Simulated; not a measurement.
The parent structure is Mn3Rh in the Cu3Au type structure (space group Pm-3m, No. 221; a = 3.553 Å; not spin-polarised; relaxed with 0.1 eV smearing). Axes: x, y, z lie along the cube axes.

The values are results of PBEsol, no spin-orbit coupling, not measurements.

A first run, uniaxial strain ε_yy = −1.22 %, gives secant values C11 ≈ 450 GPa and C12 ≈ 250 GPa from its stress. A second run applies uniaxial stress, 2 GPa compression along z.

What does linear elasticity predict for Young's modulus in the second run, and what does the run give?

Linear elasticity: (C11 − C12)(C11 + 2 C12)/(C11 + C12) = 270 GPa. The run gives 270 GPa; any difference comes from nonlinear terms at these strains and numerical noise.

Stability under load was not tested beyond the relaxation. All final runs are without spin polarisation, whereas real Mn3Rh is a non-collinear antiferromagnet: the lattice constant and elastic values here belong to a hypothetical non-magnetic state, not to the real material.
